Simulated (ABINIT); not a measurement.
Input and output of a self-consistent single point for Cu₃N (Pm-3m, 4 atoms in the cell) (ABINIT).

Level of theory: PBE, PAW (JTH v2.0 PBE PAW) (plane waves; ABINIT).

The change in words: lattice scaled by 0.98. Reference geometry:
```
CELL_PARAMETERS angstrom
      3.83607     0.00000     0.00000
      0.00000     3.83607     0.00000
      0.00000     0.00000     3.83607
ATOMIC_POSITIONS crystal
  Cu 0.00000 0.00000 0.50000
  Cu 0.50000 0.00000 0.00000
  Cu 0.00000 0.50000 0.00000
  N  0.00000 0.00000 0.00000
```

Reference input (self-consistent single point, DFT, PBE, plane waves, PAW (JTH v2.0 PBE PAW)): pseudos = [Cu.GGA_PBE-JTH.xml, N.GGA_PBE-JTH.xml]; ecut = 816 eV; pawecutdg = 1633 eV; pawxcdev = 0; occopt = 7; tsmear = 0.00999582 Ha; ngkpt = 7 7 7; nshiftk = 1; shiftk = 0 0 0; potentials = JTH v2.0 PBE PAW; nband = 40; kptopt = 1. This run's input differs from it in these lines:

```diff
@@ -3,3 +3,3 @@
 pseudos "Cu.GGA_PBE-JTH.xml, N.GGA_PBE-JTH.xml"
-acell 3.8360720000 3.8360720000 3.8360720000 Angstrom
+acell 3.7593510000 3.7593510000 3.7593510000 Angstrom
 rprim
@@ -13,5 +13,5 @@
 xcart
-         0.0000000000    0.0000000000    1.9180360000
-         1.9180360000    0.0000000000    0.0000000000
-         0.0000000000    1.9180360000    0.0000000000
+         0.0000000000    0.0000000000    1.8796755000
+         1.8796755000    0.0000000000    0.0000000000
+         0.0000000000    1.8796755000    0.0000000000
          0.0000000000    0.0000000000    0.0000000000
```

Log, with long lists cut:

```
--- !BeginCycle
solver: {iscf: 17, nstep: 100, nline: 4, wfoptalg: 10, }
tolerances: {tolvrs: 1.00E-10, }
...

     iter   Etot(hartree)      deltaE(h)  residm     nres2
 ETOT  1  -598.77394023604    -5.988E+02 1.108E+01 7.187E+01
 ETOT  2  -604.08769372408    -5.314E+00 8.490E-02 9.165E+01
 ETOT  3  -603.88429866252     2.034E-01 5.752E-02 4.075E+00
 ETOT  4  -603.87625417637     8.044E-03 6.764E-02 1.074E+00
 ETOT  5  -603.87575171572     5.025E-04 3.037E-02 2.530E-01
   [... 10 lines left out ...]
 ETOT 16  -603.87499871083     5.252E-11 2.847E-05 1.334E-08
 ETOT 17  -603.87499871083     9.777E-12 1.841E-05 1.316E-09
 ETOT 18  -603.87499871083    -2.274E-13 2.840E-05 1.589E-10
 ETOT 19  -603.87499871082     8.072E-12 1.818E-05 6.116E-11
 At SCF step   19       nres2   =  6.12E-11 < tolvrs=  1.00E-10 =>converged.

 Cartesian components of stress tensor (hartree/bohr^3)
  sigma(1 1)= -2.31993417E-04  sigma(3 2)=  0.00000000E+00
  sigma(2 2)= -2.31993417E-04  sigma(3 1)=  0.00000000E+00
  sigma(3 3)= -2.31993417E-04  sigma(2 1)=  0.00000000E+00

 ----iterations are completed or convergence reached----

 reduced coordinates (array xred) for    4 atoms
       0.000000000000      0.000000000000      0.500000000000
       0.500000000000      0.000000000000      0.000000000000
       0.000000000000      0.500000000000      0.000000000000
       0.000000000000      0.000000000000      0.000000000000
 cartesian forces (eV/Angstrom) at end:
    1     -0.00000000000000    -0.00000000000000    -0.00000000000000
   [... lines left out ...]
 Fermi (or HOMO) energy (hartree) =   0.20076   Average Vxc (hartree)=  -0.38750
 Fermi (or HOMO) energy (eV) =   5.46294   Average Vxc (eV)= -10.54444
   [... lines left out ...]
'-kT*entropy'       : -5.70360975815773E-05
total_energy        : -6.03874997419430E+02
total_energy_eV     : -1.64322743582366E+04
...

-Cartesian components of stress tensor (GPa)         [Pressure=  6.8255E+00 GPa]
- sigma(1 1)= -6.82548083E+00  sigma(3 2)=  0.00000000E+00
- sigma(2 2)= -6.82548083E+00  sigma(3 1)=  0.00000000E+00
- sigma(3 3)= -6.82548083E+00  sigma(2 1)=  0.00000000E+00

 Calculation completed.
```

The run converged in 19 iterations. Against the reference run the free energy goes up by 15.8 meV/atom, the pressure goes from -1.07 to 6.83 GPa and the gap on the mesh goes from 1.001 to 0.908 eV. These are not the band gaps of Cu₃N in PBE: its band edges lie at the zone-boundary points R and M, which a Γ-centred 7 × 7 × 7 mesh misses, so the true PBE gap is much smaller.

The starting cell comes from a database of computed structures (which also holds hypothetical and non-ambient phases and stackings), without a prior relaxation at this level. Its lattice was rescaled by a random factor within 2.5 % of one. For this run, on top of that: lattice scaled by 0.98. With a pressure of about 7 GPa the cell is away from its equilibrium volume at this level.

Cost on one core of a shared machine: roughly 2 min.
